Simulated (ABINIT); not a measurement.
Worked example: self-consistent single point of BaS₂ (C2/c, 6 atoms in the cell) in ABINIT.

Computed with PBEsol, norm-conserving pseudopotentials (PseudoDojo nc-sr-04 PBEsol standard) (plane waves; ABINIT).

The change in words: lattice scaled by 0.97; ecut: 28 Ha → 17 Ha. Reference geometry:
```
BaS2
1.0
    4.64950    -2.36800     0.00000
    4.64950     2.36800     0.00000
   -4.27315     0.00000     7.91292
Ba S
2 4
Direct
  0.85540   0.14460   0.25000
  0.14460   0.85540   0.75000
  0.80580   0.51480   0.02060
  0.48520   0.19420   0.47940
  0.19420   0.48520   0.97940
  0.51480   0.80580   0.52060
```

Reference input (self-consistent single point, DFT, PBEsol, plane waves, norm-conserving pseudopotentials (PseudoDojo nc-sr-04 PBEsol standard)): pseudos = [Ba.upf, S.upf]; ecut = 28 Ha; occopt = 3; tsmear = 0.00367493 Ha; ngkpt = 4 4 2; nshiftk = 1; shiftk = 0 0 0; potentials = PseudoDojo nc-sr-04 PBEsol standard; nband = 29; kptopt = 1; nstep = 80; tolvrs = 1e-11. This run's input differs from it in these lines:

```diff
@@ -5,5 +5,5 @@
 rprim
-         8.7862816164   -4.4748714631   -0.0000000000
-         8.7862816164    4.4748714631    0.0000000000
-        -8.0750756305    0.0000000000   14.9532478666
+         8.5226931680   -4.3406253192   -0.0000000000
+         8.5226931680    4.3406253192   -0.0000000000
+        -7.8328240797   -0.0000000000   14.5046495613
 natom 6
@@ -13,10 +13,10 @@
 xcart
-         3.5812135000   -1.6831744000    1.9782295000
-         1.4446405000    1.6831744000    5.9346885000
-         6.0521028924   -0.6890880000    0.1630061108
-         1.1103241076   -0.6890880000    3.7934528892
-        -1.0262488924    0.6890880000    7.7499118892
-         3.9155298924    0.6890880000    4.1194651108
+         3.4737770000   -1.6326791680    1.9188825000
+         1.4013010000    1.6326791680    5.7566475000
+         5.8705397978   -0.6684153600    0.1581159180
+         1.0770142022   -0.6684153600    3.6796490820
+        -0.9954617978    0.6684153600    7.5174140820
+         3.7980637978    0.6684153600    3.9958809180
       Angstrom
-ecut 28
+ecut 17
 occopt 3
```

Output (repeated stretches shortened):

```
--- !BeginCycle
solver: {iscf: 7, nstep: 80, nline: 4, wfoptalg: 0, }
tolerances: {tolvrs: 1.00E-11, }
...

     iter   Etot(hartree)      deltaE(h)  residm     vres2
 ETOT  1  -100.34191409044    -1.003E+02 2.921E-02 2.904E+01
 ETOT  2  -100.38778694954    -4.587E-02 3.678E-03 4.027E+00
 ETOT  3  -100.38890912118    -1.122E-03 1.915E-03 1.072E-01
 ETOT  4  -100.38892788724    -1.877E-05 1.777E-03 5.378E-03
 ETOT  5  -100.38892949999    -1.613E-06 5.104E-04 1.298E-03
   [... 3 lines left out ...]
 ETOT  9  -100.38892989709    -2.252E-10 5.139E-04 4.885E-09
 ETOT 10  -100.38892989709    -7.972E-12 5.747E-04 4.710E-10
 ETOT 11  -100.38892989709    -1.506E-12 2.419E-04 8.755E-11
 ETOT 12  -100.38892989710    -2.274E-13 2.255E-04 1.625E-12
 At SCF step   12       vres2   =  1.63E-12 < tolvrs=  1.00E-11 =>converged.

 Cartesian components of stress tensor (hartree/bohr^3)
  sigma(1 1)= -1.24055896E-04  sigma(3 2)=  0.00000000E+00
  sigma(2 2)= -9.81345822E-05  sigma(3 1)=  8.96803046E-06
  sigma(3 3)= -8.82606720E-05  sigma(2 1)=  0.00000000E+00

 ----iterations are completed or convergence reached----

 reduced coordinates (array xred) for    6 atoms
       0.855400003738      0.144600000628      0.250000002187
       0.144600000628      0.855400003738      0.750000002187
       0.805800003519      0.514800002246      0.020600001184
       0.485200002120      0.194200000847      0.479400003191
       0.194200000847      0.485200002120      0.979400003191
       0.514800002246      0.805800003519      0.520600001184
 cartesian forces (eV/Angstrom) at end:
   [... lines left out ...]
 Fermi (or HOMO) energy (hartree) =   0.20803   Average Vxc (hartree)=  -0.34743
 Fermi (or HOMO) energy (eV) =   5.66071   Average Vxc (eV)=  -9.45412
   [... lines left out ...]
total_energy        : -1.00388929897095E+02
total_energy_eV     : -2.73172170672448E+03
band_energy         : -6.41850386120374E+00
...

-Cartesian components of stress tensor (GPa)         [Pressure=  3.0446E+00 GPa]
- sigma(1 1)= -3.64984985E+00  sigma(3 2)=  0.00000000E+00
- sigma(2 2)= -2.88721860E+00  sigma(3 1)=  2.63848521E-01
- sigma(3 3)= -2.59671819E+00  sigma(2 1)=  0.00000000E+00

 Calculation completed.
```

The run converged in 12 iterations. Against the reference run the free energy rises by 44.5 meV/atom, the pressure goes from -1.01 to 3.04 GPa, the largest force goes from 0.065 to 0.744 eV/Å and the gap on the mesh goes from 1.485 to 1.613 eV.

The starting cell comes from a database of published, mostly measured structures (it also holds non-ambient and calculated ones), without a prior relaxation at this level. For this run, on top of that: lattice scaled by 0.97.

Cost on one core of a shared machine: roughly 60 s.
